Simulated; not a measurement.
A periodic model of amorphous Hf₁₈O₄₁Nb₂:

```xyz
61
Lattice="9.2561 0.0000 0.0000 0.0000 9.2561 0.0000 0.0000 0.0000 9.2561" Properties=species:S:1:pos:R:3 pbc="T T T"
Hf     9.0356     4.0858     8.3774
Hf     3.1249     2.6472     6.8412
Hf     3.1283     5.6159     9.0350
Hf     2.0972     2.2039     1.4329
Hf     8.1438     5.6917     2.8428
Hf     0.5478     2.5802     4.8696
Hf     2.3897     5.5373     5.3347
Hf     6.4623     4.5044     5.6146
Hf     4.7182     4.1675     2.3576
Hf     7.6971     1.6531     0.8734
Hf     0.6125     7.7666     9.2263
Hf     3.0949     7.6101     2.8072
Hf     5.1438     8.3317     5.4763
Hf     4.0579     9.2193     8.9023
Hf     6.5724     1.5516     6.5112
Hf     1.5841     8.6435     6.0803
Hf     8.0738     7.1756     6.4136
Hf     5.2517     0.9572     2.6630
O      5.0238     4.8918     0.4854
O      2.4757     7.0846     1.0122
O      0.8967     1.6631     3.0578
O      5.6130     1.0275     4.7002
O      4.7411     7.2004     8.7503
O      0.9290     3.1788     7.0389
O      6.4352     6.9583     1.9750
O      6.2608     2.7065     1.9474
O      0.2106     2.8561     0.7028
O      7.7275     2.8544     5.4523
O      2.7589     4.1310     1.1660
O      5.8535     0.4870     0.5775
O      3.1833     4.8821     7.1288
O      0.1137     0.2300     1.0272
O      2.3324     8.3725     8.0897
O      2.9504     1.8724     8.7900
O      7.7466     4.9831     0.8712
O      0.9967     5.6799     8.7037
O      8.0976     7.3682     4.2304
O      0.0427     4.4712     3.9167
O      3.3253     7.4637     5.6873
O      5.1740     3.2254     6.4194
O      4.5819     0.6875     7.0583
O      7.8262     5.1363     7.0086
O      7.4055     0.5002     2.7005
O      0.7968     6.5863     5.8820
O      3.3628     0.2551     1.6503
O      0.0134     7.1890     2.0166
O      6.0478     6.5173     5.8251
O      1.6374     8.2995     3.8687
O      7.4620     2.3389     8.2381
O      2.2010     1.2490     5.7716
O      6.8420     8.8274     6.5574
O      3.8082     2.4613     2.7897
O      3.4751     5.6877     3.4833
O      6.2945     4.7887     3.6327
O      7.8319     7.2225     8.6498
O      2.4242     3.5767     4.9983
O      9.0971     0.4484     5.0073
O      4.8516     8.2793     3.4581
O      0.0311     8.5655     7.3692
Nb     9.0228     8.9206     3.1826
Nb     6.4087     6.3957     0.3065
```

Method: PBE, scalar-relativistic without spin-orbit coupling (plane waves to 420 eV, PAW).

A CHGNet melt-quench gave the starting glass, which DFT then relaxed. O atoms were pushed apart under 1.9 Å during the dynamics, to hinder bonds among them. The hot cell started wider than the set density and was brought back towards it in steps. It is the lowest in DFT energy of 2 quenches. It is a model cell: composition and starting density were chosen by hand, and all elements were melted together. No dispersion term was used. Its density started from a set value of 8.49 and ended at 8.49 g/cm³. The simulated quench (nominally 450 K/ps over its main leg) is rapid and tends to freeze in more defects than a deposited or slowly cooled glass has. Values belong to this one cell and scatter from quench to quench. The volume was held where the preparation left it, at a PBE pressure of -0.8 GPa (tension). Stress components on the final sampling reach 1.7 GPa.

Bonds are counted up to Hf-Hf 3.34 Å, Hf-O 2.56 Å, Hf-Nb 3.23 Å, O-O 1.58 Å, O-Nb 2.53 Å, Nb-Nb 3.12 Å. Two cations that share two or more anions don't count as bonded, nor two that share one unless they lie closer than Hf-Hf 3.25 Å, Hf-Nb 3.15 Å, Nb-Nb 3.04 Å.

Task: Give the coordination numbers, mean bond lengths and angles.

Result: 
* **Mean coordination of Hf by anions**: 6.17 (3 with 5, 9 with 6, 6 with 7)
* **Mean coordination of O**: 3.00 (2 with 2, 37 with 3, 2 with 4)
* **Mean coordination of Nb by anions**: 6.00 (1 with 5, 1 with 7)
* **Mean Hf-O bond**: 2.136 Å (spread 0.101 Å, 111 counted)
* **Mean O-Nb bond**: 2.037 Å (spread 0.145 Å, 12 counted)
* **Bond angle at Hf**: mean 102.9°, spread 29.0°
* **Bond angle at O**: mean 116.3°, spread 17.7°
* **Bond angle at Nb**: mean 103.4°, spread 29.2°

Task: Which atoms depart from the most common coordination of their element?

Result: Hf2 has 7 (O50 1.99 Å, O34 2.10 Å, O40 2.17 Å, O56 2.18 Å, O31 2.25 Å, O24 2.27 Å, O41 2.45 Å); Hf6 has 7 (O21 2.06 Å, O56 2.13 Å, O28 2.17 Å, O38 2.18 Å, O57 2.25 Å, O24 2.28 Å, O50 2.31 Å); Hf7 has 5 (O44 1.98 Å, O56 1.99 Å, O31 2.07 Å, O53 2.15 Å, O39 2.17 Å); Hf8 has 5 (O40 1.99 Å, O54 2.01 Å, O42 2.05 Å, O47 2.07 Å, O28 2.09 Å); Hf11 has 7 (O32 2.08 Å, O59 2.10 Å, O33 2.15 Å, O36 2.19 Å, O55 2.19 Å, O46 2.21 Å, O20 2.24 Å); Hf12 has 5 (O48 1.93 Å, O20 1.97 Å, O58 1.99 Å, O53 2.07 Å, O45 2.24 Å); Hf16 has 7 (O50 1.99 Å, O59 2.02 Å, O39 2.14 Å, O33 2.16 Å, O44 2.21 Å, O48 2.24 Å, O57 2.31 Å); Hf17 has 7 (O51 2.07 Å, O59 2.08 Å, O44 2.13 Å, O42 2.14 Å, O37 2.19 Å, O47 2.21 Å, O55 2.25 Å); Hf18 has 7 (O22 2.07 Å, O52 2.09 Å, O58 2.13 Å, O26 2.14 Å, O43 2.20 Å, O30 2.22 Å, O45 2.26 Å); O25 has 2 (Nb61 1.76 Å, Hf5 2.30 Å); O38 has 2 (Hf5 1.99 Å, Hf6 2.18 Å); O41 has 4 (Hf14 2.05 Å, Hf15 2.24 Å, Hf13 2.33 Å, Hf2 2.45 Å); O45 has 4 (Hf14 2.14 Å, Hf12 2.24 Å, Hf18 2.26 Å, Hf4 2.33 Å); the two Nb differ, so neither number is the most common: Nb60 has 7 and Nb61 has 5 (O25 1.76 Å, O55 1.88 Å, O23 2.02 Å, O35 2.03 Å, O19 2.05 Å).

Task: List the pairs of like atoms that count as bonded by the rules above.

Result: There are none by these rules.

Task: What Bader charges do the atoms carry, from a run on the zone centre alone?

Result: Means (range): Hf +2.62 e (+2.55 to +2.66), O -1.28 e (-1.36 to -1.02), Nb +2.69 e (+2.63 to +2.74).
```
atom  charge (e)
----  ----------
Hf1        +2.64
Hf2        +2.65
Hf3        +2.62
Hf4        +2.66
Hf5        +2.60
Hf6        +2.66
Hf7        +2.59
Hf8        +2.55
Hf9        +2.62
Hf10       +2.64
Hf11       +2.65
Hf12       +2.56
Hf13       +2.60
Hf14       +2.63
Hf15       +2.63
Hf16       +2.61
Hf17       +2.63
Hf18       +2.63
O19        -1.27
O20        -1.30
O21        -1.28
O22        -1.29
O23        -1.30
O24        -1.31
O25        -1.02
O26        -1.28
O27        -1.31
O28        -1.29
O29        -1.28
O30        -1.33
O31        -1.30
O32        -1.30
O33        -1.32
O34        -1.33
O35        -1.27
O36        -1.31
O37        -1.24
O38        -1.30
O39        -1.32
O40        -1.29
O41        -1.34
O42        -1.32
O43        -1.19
O44        -1.29
O45        -1.36
O46        -1.26
O47        -1.31
O48        -1.26
O49        -1.33
O50        -1.27
O51        -1.27
O52        -1.26
O53        -1.33
O54        -1.31
O55        -1.21
O56        -1.27
O57        -1.22
O58        -1.27
O59        -1.24
Nb60       +2.74
Nb61       +2.63
```
